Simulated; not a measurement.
## A computed series for BN: response to strain

Take BN in the h-BN type structure (space group P6_3/mmc, No. 194; a = 2.506 Å, c = 6.614 Å; layered, stacked along the Cartesian z axis) as the base. Axes: x lies along a and z along c of the hexagonal cell.

Strains are applied to the cell and any free atomic positions relax; under biaxial strain the out-of-plane vector relaxes too.

Computed with PBE-D3(BJ) (plane waves to 420 eV, PAW, without spin-orbit coupling).

Notes on the quantities. pressure: mean of the normal stresses, compression positive.

| variant | pressure | gap character | volume per atom |
|---|---|---|---|
| base | 0.00 GPa | indirect, k = (0.267, 1/3, 0) in the run's primitive reciprocal basis → M | 9.00 Å³ |
| biaxial strain +0.69 %, plane normal [001], relaxed out of plane | -4.79 GPa | indirect, k = (0.267, -0.400, 0) in the run's primitive reciprocal basis → M | 9.12 Å³ |
| biaxial strain +1.13 %, plane normal [001], relaxed out of plane | -7.68 GPa | indirect, k = (0.267, -0.400, 0) in the run's primitive reciprocal basis → M | 9.21 Å³ |
| biaxial strain +1.16 %, plane normal [001], relaxed out of plane | -7.87 GPa | indirect, k = (0.267, -0.400, 0) in the run's primitive reciprocal basis → M | 9.22 Å³ |
| uniaxial strain ε_yy = −1.39 % | 5.19 GPa | indirect, k = (0.267, 1/3, 0) in the run's primitive reciprocal basis → S | 8.87 Å³ |
| tensor shear ε_yz = +1.59 % | -0.04 GPa | indirect, Γ–C (91 % along) → Y₂ | 8.99 Å³ |
| tensor shear ε_xy = +3.00 % | 0.49 GPa | indirect, k = (1/3, 0.400, 0) in the run's primitive reciprocal basis → B | 8.99 Å³ |

Whether these cells are dynamically stable was not tested. Labels are those of the standard path for the cell's own space group.

The program is a quantum-chemistry and plane-wave code.
